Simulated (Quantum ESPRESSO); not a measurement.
Checking a run of Quantum ESPRESSO on Bi3Te2S (P-3m1, 12 atoms in the cell). The aim is a self-consistent single point with DFT, PBEsol, plane waves, SSSP 1.1.2 efficiency (PBE) pseudopotentials.

Cell that was meant: a = 4.3339 Å, b = 4.3339 Å, c = 24.3368 Å, α = 90.00°, β = 90.00°, γ = 120.00°.

Part of the input:

```fortran
    ibrav = 4
    celldm(1) = 8.18991906
    celldm(3) = 5.6154232813
    nat = 11
    ntyp = 3
    ecutwfc = 40
    ecutrho = 320
```

Log, with long lists cut:

```
     G-vector sticks info
     --------------------
     sticks:   dense  smooth     PW     G-vecs:    dense   smooth      PW
   [... lines left out ...]
        k(    6) = (   0.1428571   0.4123930   0.0000000), wk =   0.4897959
        k(    7) = (   0.1428571   0.5773503   0.0000000), wk =   0.2448980
        k(    8) = (   0.2857143   0.4948717   0.0000000), wk =   0.2448980

     Dense  grid:   258363 G-vectors     FFT dimensions: (  48,  48, 270)

     Smooth grid:    91517 G-vectors     FFT dimensions: (  36,  36, 192)

     Initial potential from superposition of free atoms

     starting charge     113.9988, renormalised to     120.0000

     negative rho (up, down):  2.583E-01 0.000E+00
     Self-consistent Calculation

     iteration #  1     ecut=    40.00 Ry     beta= 0.70

     negative rho (up, down):  2.427E-01 0.000E+00

     total energy              =   -1135.22781204 Ry
     estimated scf accuracy    <     118.42277694 Ry

     iteration #  2     ecut=    40.00 Ry     beta= 0.70

     negative rho (up, down):  2.099E-01 0.000E+00

     total energy              =   -1038.62249497 Ry
     estimated scf accuracy    <   10765.62659423 Ry

     iteration #  3     ecut=    40.00 Ry     beta= 0.70
     c_bands:  2 eigenvalues not converged
   [... lines left out ...]
     c_bands:  1 eigenvalues not converged

     negative rho (up, down):  2.001E-01 0.000E+00

     total energy              =   -1162.12834331 Ry
     estimated scf accuracy    <    3252.11391914 Ry

   [... 23 blocks of this kind left out ...]

     iteration # 27     ecut=    40.00 Ry     beta= 0.70

     negative rho (up, down):  2.505E-01 0.000E+00

     total energy              =   -1238.34338407 Ry
     estimated scf accuracy    <       0.00000001 Ry

     iteration # 28     ecut=    40.00 Ry     beta= 0.70

     negative rho (up, down):  2.505E-01 0.000E+00
     End of self-consistent calculation

     the Fermi energy is     7.3584 ev

!    total energy              =   -1238.34338407 Ry
     estimated scf accuracy    <          4.8E-10 Ry
     smearing contrib. (-TS)   =      -0.00243821 Ry
     internal energy E=F+TS    =   -1238.34094586 Ry

     convergence has been achieved in  28 iterations

     negative rho (up, down):  2.505E-01 0.000E+00

     Forces acting on atoms (cartesian axes, Ry/au):

     atom    1 type  1   force =     0.00000000   -0.00000000   -0.00520423
     atom    2 type  1   force =     0.00000000   -0.00000000    0.02109909
     atom    3 type  1   force =     0.00000000    0.00000000    0.00224138
     atom    4 type  1   force =     0.00000000    0.00000000   -0.00318284
   [... lines left out ...]
     Total force =     0.034053     Total SCF correction =     0.000084
   [... lines left out ...]

     negative rho (up, down):  2.505E-01 0.000E+00
          total   stress  (Ry/bohr**3)                   (kbar)     P=      -16.64
  -0.00012058   0.00000000   0.00000000          -17.74        0.00        0.00
   0.00000000  -0.00012058   0.00000000            0.00      -17.74        0.00
   0.00000000   0.00000000  -0.00009825            0.00        0.00      -14.45

   JOB DONE.
```

Problem. Can these results be used? Check the input.

Solution. The run is not sound. The fault is an atom count that does not match the list of atoms. The program trusts the stated count: too many runs off the end of the list, too few drops the atoms at the end of the list, here the second S, with only a warning that its line was ignored. To fix it, make the count match the list. The run converged in 28 iterations without an error; against the sound input the pressure goes from -1.37 to -1.66 GPa and the largest force goes from 0.088 to 0.602 eV/Å. The full log also holds: “Warning: card S     0.33333333    0.66666667    0.06670000 ignored” and “c_bands:  2 eigenvalues not converged”.

An input that runs soundly differs in these lines (not the only fix; some lines may just follow from the change or write a value another way):
```diff
-    nat = 11
+    nat = 12
```

With that input, the run converged in 25 iterations: free energy E − TS -17176.5492 eV; Fermi level (on the code's own zero) 7.78 eV; pressure -1.37 GPa; largest force (vector length) 0.088 eV/Å (DFT, PBEsol, plane waves, SSSP 1.1.2 efficiency (PBE) pseudopotentials).

On the sound input: the starting cell comes from a database of computed structures (which also holds hypothetical and non-ambient phases and stackings), without a prior relaxation at this level. Its lattice was rescaled by a random factor within 2.5 % of one. Spin-orbit coupling is off. The run gives no clean gap (levels at the Fermi energy touch, overlap or are partly filled at this smearing), which alone does not show that the compound is a metal.
